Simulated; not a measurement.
## Cubic perovskite KMgF₃

These are LDA (PAW) values and carry that method's errors.

Settings: plane-wave cutoff 520 eV, 8×8×8 k mesh, perturbation theory, force constants from a 4×4×4 q mesh, scalar-relativistic PAW data made under PBE.

Cell: relaxed at this level.

| Property | Result |
|---|---|
| high-frequency dielectric constant | 2.16 |
| static dielectric constant | 6.63 |
| zero-point energy | 0.050 eV/atom |

Measured, for comparison: high-frequency dielectric constant 1.85 (room temperature, no zero-point or thermal correction; as tabulated in Dubrovin et al. (2021), arXiv:2110.13026); static dielectric constant 5.39 (room temperature, no zero-point or thermal correction, our sources range from 5.39 to 6.97; as tabulated in Dubrovin et al. (2021), arXiv:2110.13026). Computed (rounded) less measured: high-frequency dielectric constant +17 % (probably overstates LDA's miss, since the measured value lies clearly below the square of the crystal's visible refractive index), static dielectric constant not scored (sources differ).
